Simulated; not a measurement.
Band offsets of GaP less Si at a (110) junction, both in the zinc blende type on the lattice of Si strained by -2 %, plain interfaces, from a 7/7 superlattice relaxed at PBE. Every level ran on that geometry; hybrids on coarser meshes.

Methods: PBE (plane waves to 420 eV, PAW); r2SCAN (plane waves to 500 eV, PAW); HSE06 (plane waves to 420 eV, PAW); HSE06 with spin-orbit coupling (plane waves to 420 eV, PAW). Geometries and values that name no level are of the first. Values not marked SOC have no spin–orbit coupling; PBE gaps are too small against experiment. Its k-point mesh 6×5×1, Fermi–Dirac width 0.01 eV. HSE06 ran on meshes of its own (5×4×5, 5×3×1, 5×3×4); its edges and gaps are taken over the mesh and over extra points off it, mostly where PBE has its edges.

| level | valence offset (eV) | conduction offset (eV) | alignment |
|---|---|---|---|
| PBE | -0.31 | +0.57 | type I |
| r2SCAN | -0.35 | +0.58 | type I |
| HSE06 edges, PBE line-up | [?] | [?] | [?] |
| HSE06 | [?] | [?] | – |
| HSE06+SOC | [?] | [?] | [?] |

Task: Some entries are withheld; supply them.

Result: 
- HSE06 edges, PBE line-up, valence offset (eV): -0.40
- HSE06 edges, PBE line-up, conduction offset (eV): +0.57
- HSE06 edges, PBE line-up, alignment: type I
- HSE06, valence offset (eV): -0.39
- HSE06, conduction offset (eV): +0.58
- HSE06+SOC, valence offset (eV): -0.38
- HSE06+SOC, conduction offset (eV): +0.58
- HSE06+SOC, alignment: type I

Against the last row, PBE's valence offset differs by +0.07 eV and its conduction offset by -0.01 eV (PBE less that row).
